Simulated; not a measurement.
Band offset of GaP/GaAs (001) on GaAs by the potential line-up, from a (001) superlattice of 6 double layers of GaP and 6 of GaAs (both in the zinc blende type), in-plane lattice that of GaAs strained by -1 %; the cell holds Ga12P6As6. Offsets are the edge of GaAs less that of GaP.

Levels used, each named beside its values: PBE (plane waves to 420 eV, PAW); r2SCAN (plane waves to 500 eV, PAW); HSE06 (plane waves to 420 eV, PAW). Geometries and values that name no level are of the first. No spin–orbit coupling; PBE gaps are too small against experiment. Its k-point mesh 8×8×1, Fermi–Dirac width 0.01 eV. HSE06 ran on meshes of its own (5×5×4); its edges and gaps are taken over the mesh and over extra points off it, mostly where PBE has its edges.

| quantity (eV) | GaP | GaAs |
|---|---|---|
| valence edge over the bulk's mean potential (HSE06) | 2.830 | 1.301 |
| conduction edge over the same (HSE06) | 4.666 | 2.374 |

In the superlattice the mean electrostatic potential energy in GaAs lies +1.744 eV against that in GaP (PBE).

Question: Work out the offsets and the type of alignment.

Answer: Valence: 1.301 − (2.830) + (+1.744) = +0.21 eV. Conduction: 2.374 − (4.666) + (+1.744) = -0.55 eV. The junction is type I (straddling).
